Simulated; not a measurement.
Start from CoP (space group Pnma, No. 62; a = 5.000 Å, b = 3.235 Å, c = 5.469 Å; non-magnetic). Axes: x, y, z lie along a, b, c of the conventional cell.

The values are results of PBEsol, spin-orbit coupling left out, not measurements.

Base values:

| Quantity | Result |
|---|---|
| Pressure | 0.0 GPa |
| Volume per atom | 11.06 Å³ |

One thing is altered: biaxial strain +2.66 %, plane normal [001], relaxed out of plane (Cartesian); in-plane vectors clamped, the third vector and the atoms free.

What does the calculation give for the pressure and volume per atom after the change?

The pressure (mean of the normal stresses, compression positive) goes from zero to -6.4 GPa; the volume per atom rises by 0.35 Å³ to 11.41 Å³.

No phonon test of stability was made. Starting moments died away, wholly or in part, for the base; another magnetic solution may exist. The final runs are not spin-polarised.
